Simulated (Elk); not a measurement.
Input and output of a self-consistent single point for PbTe (I4mm, 2 atoms in the cell) (Elk).

Method of the run: PBE, all-electron FP-LAPW, Elk's shipped species files, APW+lo basis with extra local orbitals run with Elk.

```xyz
2
Lattice="0.0000 3.2203 3.2203 3.2203 0.0000 3.2203 3.2203 3.2203 0.0000" Properties=species:S:1:pos:R:3 pbc="T T T"
Te     3.2203     3.2203     3.2703
Pb     0.0000     0.0000     0.0000
```

Reference input (self-consistent single point, DFT, PBE, all-electron FP-LAPW, Elk's shipped species files, default APW+lo basis): xctype = 20; rgkmax = 7; stype = 3; swidth = 0.00183747 Ha; ngridk = 3 3 3. This run's input differs from it in these lines:

```diff
@@ -8,2 +8,8 @@
   7.0
+
+nxlo
+  2
+
+lorbcnd
+  .true.
```

Output, abridged:

```
│ Self-consistent loop started │
│ Loop number : 1 │
 total energy                :     -27736.9278696
│ Loop number : 2 │
 total energy                :     -27736.8925064
RMS change in Kohn-Sham potential (target) :   0.1750586345     (  0.1000000000E-05)
Absolute change in total energy (target)   :   0.3536322222E-01 (  0.1000000000E-03)
│ Loop number : 3 │
 total energy                :     -27736.0656213
RMS change in Kohn-Sham potential (target) :   0.1609335188     (  0.1000000000E-05)
Absolute change in total energy (target)   :   0.8357258658     (  0.1000000000E-03)
│ Loop number : 4 │
   [... lines left out ...]
Absolute change in total energy (target)   :   0.6497769245E-03 (  0.1000000000E-03)
│ Loop number : 14 │
 total energy                :     -27725.8276827
RMS change in Kohn-Sham potential (target) :   0.2312661628E-06 (  0.1000000000E-05)
Absolute change in total energy (target)   :   0.1684599920E-03 (  0.1000000000E-03)
│ Loop number : 15 │
 total energy                :     -27725.8276847
RMS change in Kohn-Sham potential (target) :   0.5842092989E-07 (  0.1000000000E-05)
Absolute change in total energy (target)   :   0.4008461838E-04 (  0.1000000000E-03)
Convergence targets achieved

│ Loop number : 16 │

Energies :
 Fermi                       :     0.202720781292
 total energy                :     -27725.8276868

Density of states at Fermi energy :   0.6886192010E-05
 (states/Hartree/unit cell)

Estimated indirect band gap :   0.6745661453E-01
 from k-point      2 to k-point      3
Estimated direct band gap   :   0.6745661453E-01
 at k-point      2

Charges :
 core                        :    104.0000000
 valence                     :    30.00000000
 interstitial                :    3.808660841
 muffin-tins (core leakage)
  species :    1 (Te)
   atom    1                 :    49.96045382     (  0.4026652359E-03)
  species :    2 (Pb)
   atom    1                 :    80.23088534     (  0.1187827809E-02)
 total in muffin-tins        :    130.1913392
 total calculated charge     :    133.9955809
 total charge                :    134.0000000
 error                       :   0.4419055107E-02

│ Self-consistent loop stopped │
```

The run converged in 16 iterations. The count includes the last loop, which Elk runs after its targets are met. Against the reference run the free energy goes down by 4.1 meV/atom and the gap on the mesh hardly changes (1.837 to 1.836 eV). This isn't the gap of PbTe at this level: the 3 × 3 × 3 mesh misses the L point, where rock-salt PbTe has its band edges, so the printed gap is far too large.

The starting cell has typed, rounded lattice constants, without a prior relaxation at this level. Its lattice was rescaled by up to half a per cent. One atom was moved a little off its site on purpose. Spin-orbit coupling is off. Values depend on the basis (sphere radii, cutoffs, local orbitals), which need not be converged.
